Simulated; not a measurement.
Consider this model of amorphous Hf23O46 on rock-salt TiN (111). Atoms 1 to 72 are the crystal's; the lateral cell is the crystal's, and c was relaxed. No test for moments was run.

```
Hf23Ti36N36O46
1.0
    9.00904     0.00000     0.00000
    0.00000    10.40274     0.00000
    0.00000     0.00000    18.04933
N Ti Hf O
36 36 23 46
Direct
  0.16330   0.08739   0.01580
  0.99845   0.34467   0.01647
  0.17607   0.58303   0.00465
  0.00759   0.84489   0.01352
  0.51479   0.07939   0.01248
  0.33966   0.33856   0.02113
  0.50710   0.57865   0.01534
  0.33337   0.83617   0.01652
  0.83481   0.08951   0.01732
  0.67086   0.32876   0.02340
  0.83132   0.58672   0.01714
  0.64912   0.82540   0.01700
  0.00137   0.00350   0.14992
  0.17250   0.25322   0.14826
  0.00286   0.50578   0.15015
  0.17051   0.75409   0.14955
  0.33706   0.00601   0.15052
  0.50259   0.24939   0.15118
  0.33800   0.50402   0.15013
  0.50257   0.75136   0.15437
  0.67196   0.99918   0.15371
  0.83817   0.25155   0.15235
  0.67032   0.50180   0.15295
  0.83649   0.75405   0.15222
  0.17153   0.42149   0.28657
  0.00528   0.16923   0.28747
  0.17012   0.92491   0.28633
  0.00119   0.66863   0.28752
  0.50306   0.42065   0.28617
  0.33786   0.16940   0.28765
  0.50513   0.92032   0.29174
  0.33957   0.66942   0.28768
  0.83844   0.42189   0.28742
  0.67213   0.16634   0.28825
  0.83894   0.92249   0.29237
  0.67151   0.67109   0.29037
  0.00367   0.18209   0.08092
  0.17047   0.42144   0.08074
  0.00404   0.67620   0.08150
  0.17000   0.92504   0.08505
  0.33148   0.17002   0.07263
  0.50963   0.41311   0.08606
  0.33607   0.66517   0.08102
  0.50236   0.91703   0.09070
  0.67280   0.16294   0.08913
  0.83142   0.41536   0.08461
  0.66811   0.66858   0.09025
  0.83485   0.91653   0.08028
  0.17174   0.08529   0.21833
  0.00605   0.33702   0.21848
  0.16945   0.58586   0.21861
  0.00252   0.83649   0.21945
  0.50225   0.08575   0.22099
  0.33566   0.33754   0.21732
  0.50265   0.58675   0.22079
  0.33641   0.83594   0.21963
  0.83975   0.08387   0.22150
  0.67295   0.33696   0.22069
  0.83865   0.58704   0.21907
  0.67101   0.83914   0.22374
  0.00833   0.00427   0.35684
  0.17063   0.25452   0.34793
  0.00449   0.49925   0.34999
  0.17065   0.75813   0.34247
  0.33669   0.00033   0.35469
  0.51200   0.25715   0.34870
  0.34233   0.50316   0.35249
  0.50585   0.75378   0.35883
  0.67132   0.00402   0.36002
  0.83436   0.25584   0.35038
  0.66359   0.50113   0.35389
  0.83785   0.75915   0.35583
  0.92051   0.20788   0.79477
  0.66353   0.97404   0.79720
  0.14572   0.48993   0.76023
  0.95099   0.21379   0.51200
  0.65477   0.20176   0.93707
  0.56661   0.21902   0.64591
  0.82915   0.55606   0.52945
  0.17432   0.76212   0.93990
  0.98526   0.50305   0.94818
  0.20438   0.10077   0.64388
  0.99547   0.02040   0.94562
  0.32108   0.20208   0.83497
  0.35917   0.20202   0.49527
  0.94392   0.73030   0.79709
  0.65901   0.75007   0.66814
  0.32275   0.79966   0.74354
  0.48612   0.91412   0.94134
  0.43402   0.51392   0.61666
  0.37553   0.47040   0.93969
  0.17135   0.72103   0.49736
  0.84967   0.01422   0.63873
  0.66728   0.66231   0.93932
  0.69872   0.47273   0.79149
  0.12421   0.68711   0.73222
  0.41580   0.10006   0.59120
  0.73434   0.87272   0.59534
  0.59227   0.38876   0.70400
  0.35147   0.18441   0.72651
  0.32294   0.63564   0.55586
  0.02021   0.03462   0.57131
  0.54554   0.54630   0.86133
  0.85362   0.10103   0.42376
  0.83076   0.87693   0.73441
  0.10161   0.15182   0.85623
  0.49553   0.09764   0.42124
  0.67331   0.33709   0.41103
  0.95503   0.39502   0.75812
  0.16853   0.23389   0.55391
  0.32897   0.82856   0.85620
  0.75090   0.16167   0.58406
  0.48041   0.33847   0.56451
  0.67144   0.83548   0.41329
  0.01507   0.12879   0.70543
  0.18838   0.09950   0.42197
  0.77268   0.32610   0.85786
  0.99332   0.66739   0.55491
  0.26633   0.44409   0.67625
  0.01723   0.83042   0.41688
  0.81123   0.07883   0.86648
  0.83475   0.59495   0.86648
  0.16674   0.59223   0.41585
  0.52637   0.89030   0.72259
  0.83453   0.58197   0.41901
  0.01773   0.86362   0.86596
  0.88813   0.38325   0.55265
  0.10837   0.60926   0.86042
  0.32077   0.82941   0.42081
  0.78255   0.62807   0.73097
  0.24402   0.39017   0.84201
  0.65414   0.82527   0.86837
  0.34056   0.33952   0.41571
  0.22736   0.92171   0.67750
  0.45383   0.65893   0.69899
  0.71888   0.12845   0.72619
  0.50439   0.58532   0.41162
  0.47779   0.30012   0.89219
  0.64690   0.60248   0.58983
  0.00563   0.32736   0.41661
  0.49432   0.06255   0.85564
```

Level of theory: PBE, scalar-relativistic without spin-orbit coupling (plane waves to 420 eV, PAW).

The film was packed at random, melted and quenched on the CHGNet potential while the crystal's atoms were held, annealed with the faces free, and all was then relaxed with DFT. O and N atoms were pushed apart under 1.9 Å during the dynamics, to hinder bonds among them. The hot cell started wider than the set density and was brought back towards it in steps. It is the lowest in DFT energy of 8 quenches. It is a model cell: composition and starting density were chosen by hand. No dispersion term was used.

Bonds are counted up to N-N 1.70 Å, N-Ti 2.44 Å, N-Hf 2.62 Å, N-O 1.64 Å, Ti-Ti 3.12 Å, Ti-Hf 3.23 Å, Ti-O 2.38 Å, Hf-Hf 3.34 Å, Hf-O 2.68 Å, O-O 1.58 Å. Two cations that share two anions don't count as bonded, nor two that share one unless they lie closer than Ti-Ti 3.04 Å, Ti-Hf 3.15 Å, Hf-Hf 3.25 Å.

Problem. Which bonds join crystal and film, and how many per nm² of interface (two interfaces a cell)?

Solution. Ti-O: 36 (19.2 per nm²), N-Hf: 21 (11.2 per nm²).

Problem. Give the coordination and bond lengths of the film's atoms.

Solution. 
```
Item                                                                       Result
---------------------------------  ----------------------------------------------
Mean coordination of Hf by anions  5.74 (1 with 4, 5 with 5, 16 with 6, 1 with 7)
Mean coordination of O                      3.20 (6 with 2, 25 with 3, 15 with 4)
Mean Hf-O bond                              2.131 Å (spread 0.126 Å, 111 counted)
Bond angle at Hf                                        mean 103.9°, spread 28.1°
Bond angle at O                                         mean 110.6°, spread 20.9°
```
